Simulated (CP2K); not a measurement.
Input and output of a relaxation of the atoms for black phosphorus (P, Cmce, lowered to Cm by the starting displacement, 4 atoms in the cell) (CP2K).

Computed with CP2K with PBE, GPW, DZVP-MOLOPT-SR-GTH basis, GTH-PBE potentials (GTH_POTENTIALS).

The change in words: one atom moved by 0.15 angstrom; EXTRAPOLATION: default → USE_GUESS; MAX_FORCE: default → 0.0004; RMS_FORCE: default → 0.0003. Reference geometry:
```
CELL_PARAMETERS angstrom
      5.46767     0.00000     0.00000
     -4.47576     3.14053     0.00000
      0.00000     0.00000     4.35810
ATOMIC_POSITIONS crystal
  P  0.10170 0.89830 0.91940
  P  0.39830 0.60170 0.41940
  P  0.60170 0.39830 0.58060
  P  0.89830 0.10170 0.08060
```

Reference input (self-consistent single point, DFT PBE, GPW, DZVP-MOLOPT-SR-GTH basis, GTH-PBE potentials (GTH_POTENTIALS)): CUTOFF = 400 Ry; REL_CUTOFF = 60 Ry; SMEAR/METHOD = FERMI_DIRAC; ELECTRONIC_TEMPERATURE = 580.23 K; KPOINTS/SCHEME = MONKHORST-PACK 4 4 3; GAMMA_CENTERED = T; XC_FUNCTIONAL = PBE; P/BASIS_SET = DZVP-MOLOPT-SR-GTH-q5; P/POTENTIAL = GTH-PBE-q5; METHOD = GPW; EPS_DEFAULT = 1e-10; NGRIDS = 5. This run's input differs from it in these lines:

```diff
@@ -2,3 +2,3 @@
   PROJECT bulk
-  RUN_TYPE ENERGY_FORCE
+  RUN_TYPE GEO_OPT
   PRINT_LEVEL MEDIUM
@@ -14,2 +14,3 @@
       EPS_DEFAULT 1E-10
+      EXTRAPOLATION USE_GUESS
     &END QS
@@ -70,3 +71,3 @@
       SCALED
-      P        0.10170000     0.89830000     0.91940000
+      P        0.10170000     0.89830000     0.95381900
       P        0.39830000     0.60170000     0.41940000
@@ -87,2 +88,18 @@
 &END FORCE_EVAL
+&MOTION
+  &GEO_OPT
+    OPTIMIZER BFGS
+    MAX_ITER 60
+    MAX_FORCE 4E-4
+    RMS_FORCE 3E-4
+  &END GEO_OPT
+  &PRINT
+    &CELL ON
+    &END CELL
+    &RESTART OFF
+    &END RESTART
+    &RESTART_HISTORY OFF
+    &END RESTART_HISTORY
+  &END PRINT
+&END MOTION
```

Log, with long lists cut:

```
 SCF WAVEFUNCTION OPTIMIZATION

  Step     Update method      Time    Convergence         Total energy    Change
     1 NoMix/Diag. 0.20E+00      -     0.56379967       -26.6722604924 -2.67E+01
     2 Broy./Diag. 0.20E+00      -     0.00388503       -26.2391021191  4.33E-01
     3 Broy./Diag. 0.20E+00      -     0.01919116       -26.2507437656 -1.16E-02
     4 Broy./Diag. 0.20E+00      -     0.00066551       -26.3202194524 -6.95E-02
     5 Broy./Diag. 0.20E+00      -     0.00224955       -26.3428243154 -2.26E-02
     6 Broy./Diag. 0.20E+00      -     0.00043546       -26.3464130968 -3.59E-03
   [... 7 lines left out ...]
    14 Broy./Diag. 0.20E+00      -     0.00000119       -26.3466556038  4.97E-06
    15 Broy./Diag. 0.20E+00      -     0.00000013       -26.3466547424  8.61E-07
    16 Broy./Diag. 0.20E+00      -     0.00000017       -26.3466548464 -1.04E-07
    17 Broy./Diag. 0.20E+00      -     0.00000002       -26.3466550694 -2.23E-07
  *** SCF run converged in    17 steps ***

  Overlap energy of the core charge distribution:               0.00000000016366
  Self energy of the core charge distribution:                -65.60343994741353
  Core Hamiltonian energy:                                     14.23589364012147
  Hartree energy:                                              31.76556815013775
  Exchange-correlation energy:                                 -6.74456997056619
  Electronic entropic energy:                                  -0.00010694187028
  Fermi energy:                                                 0.24462885608931

  Total energy:                                               -26.34665506940684
  Total energy (extrapolated to T->0):                        -26.34660159847170

                     Mulliken Population Analysis

   [... lines left out ...]
  Fermi energy:                                                 0.24736266491284
  Total energy:                                               -26.34866765993360
  Fermi energy:                                                 0.24528685804856
  Total energy:                                               -26.35169408771472
 ***                    GEOMETRY OPTIMIZATION COMPLETED                      ***
  Fermi energy:                                                 0.24528685804856
  Total energy:                                               -26.35169408771472
   [... lines left out ...]
       2     P        1          4.999947                              0.000053
       3     P        1          5.000059                             -0.000059
       4     P        1          5.000047                             -0.000047
 # Total charge                             20.000000                  0.000000

 ENERGY| Total FORCE_EVAL ( QS ) energy [hartree]            -26.351694087714723
```

The run converged. 

Summary of the result:
| Quantity | Result |
|---|---|
| Free energy E − TS | -717.0661 eV |
| Top of the valence band (on the code's own zero) | 6.46 eV |
| Gap on the k-point mesh | 0.50 eV |
| Pressure | 2.64 GPa |
| Largest force (vector length) | 0.004 eV/Å |
| Relaxation steps | 9 |

The starting cell has typed, rounded lattice constants, without a prior relaxation at this level. Its lattice was rescaled by up to half a per cent. For this run, on top of that: one atom moved by 0.15 angstrom. Values carry the incompleteness of an atom-centred basis.

Cost on one core of a shared machine: roughly 4 min.
